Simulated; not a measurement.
A self-consistent single point of Sc (P-3m1, 2 atoms in the cell) with the unnamed code.

Computed with PBE (plane waves, PAW; the unnamed code).

```
CELL_PARAMETERS angstrom
      1.65996    -2.87514     0.00000
      1.65996     2.87514     0.00000
      0.00000     0.00000     5.28581
ATOMIC_POSITIONS crystal
  Sc 0.33333 0.66667 0.25946
  Sc 0.66667 0.33333 0.75000
```

Reference input (self-consistent single point, DFT, PBE, plane waves, default PAW files): basis.ecutwfc = 420 eV; kpoints.mp_grid.grid = 11 11 6; hamiltonian.xc = pbe; hamiltonian.pseudopotentials = {kind: paw} (the program's default PAW files); scf.occupations.method = fermi_dirac; scf.occupations.width = 0.1 eV. This run's input differs from it in these lines:

Unnamed-code input:
```diff
@@ -12,3 +12,3 @@
   mp_grid:
-    grid: [11, 11, 6]
+    grid: [18, 18, 10]
 hamiltonian:
@@ -20,3 +20,3 @@
     method: fermi_dirac
-    width: 0.1 eV
+    width: 0.01 eV
 output:
```

Output (repeated stretches shortened):

```
SCF iter   1: F=—  HF=-4271.604503 eV  |F-HF|=—  |Δ(HF+E_count)|=         —  Δρ=2.01e-3  dr2=1.83e-3  ethr=1.77e-3  ⟨swp⟩=4.1  Hψ=20593  notcnv=0
all-band conjugate gradients solve this SCF's bands
preconditioner: auto → none
SCF iter   2: F=—  HF=-4271.603927 eV  |F-HF|=—  |Δ(HF+E_count)|=   5.76e-4  Δρ=1.20e-3  dr2=7.45e-4  ethr=8.32e-6  ⟨swp⟩=2.4  Hψ=9714  notcnv=0  defer=41
SCF iter   3: F=—  HF=-4271.603961 eV  |F-HF|=—  |Δ(HF+E_count)|=   3.44e-5  Δρ=1.41e-4  dr2=1.52e-5  ethr=3.39e-6  ⟨swp⟩=2.0  Hψ=7175  notcnv=0  defer=41
SCF iter   4: F=—  HF=-4271.603959 eV  |F-HF|=—  |Δ(HF+E_count)|=   2.00e-6  Δρ=9.91e-5  dr2=2.66e-5  ethr=6.93e-8  ⟨swp⟩=2.0  Hψ=7860  notcnv=0  defer=41
SCF iter   5: F=—  HF=-4271.603954 eV  |F-HF|=—  |Δ(HF+E_count)|=   5.24e-6  Δρ=2.32e-5  dr2=9.47e-7  ethr=6.93e-8  ⟨swp⟩=2.0  Hψ=6716  notcnv=0  defer=41
SCF iter   6: F=-4271.603954 eV  HF=-4271.603954 eV  |F-HF|=1.35e-9  |Δ(HF+E_count)|=   1.68e-7  Δρ=3.59e-6  dr2=6.59e-9  ethr=4.55e-10  ⟨swp⟩=2.3  Hψ=16199  notcnv=0
SCF 1 converged in 6 iterations: F = -4271.603954 eV  dr2 = 6.59e-9
Free energy (F): -4271.603954 eV
Internal energy: -4271.602222 eV  (E = F + TS)
E sigma→0 (E₀):  -4271.603088 eV
Entropy (-TS):   -0.001732 eV (-0.866 meV/atom)
Fermi energy:    8.996294 eV
--- Forces (eV/Å), atoms counted from 1 ---
  atom   1  Sc    -0.00000000     0.00000000    -0.17884272
  atom   2  Sc    -0.00000000     0.00000000     0.17884272
--- Stress (GPa, compression-positive) ---
       -0.653811       0.000000       0.000000
        0.000000      -0.653811      -0.000000
        0.000000       0.000000      -2.247611
  P = ⅓ Tr σ = -1.1851 GPa (-11.851 kbar)
  The stress holds the Pulay correction. Without it, at fixed plane waves, as pw.x and ABINIT print it: P = -1.2080 GPa
```

The run converged in 6 iterations. Against the reference run the free energy rises by 34.7 meV/atom, the pressure goes from -0.97 to -1.19 GPa and the largest force goes from 0.171 to 0.179 eV/Å.

The starting cell has typed, rounded lattice constants, without a prior relaxation at this level. Its lattice was rescaled by up to half a per cent. One atom was moved a little off its site on purpose. The unnamed code's pressure includes its estimate of the finite-basis (Pulay) stress.
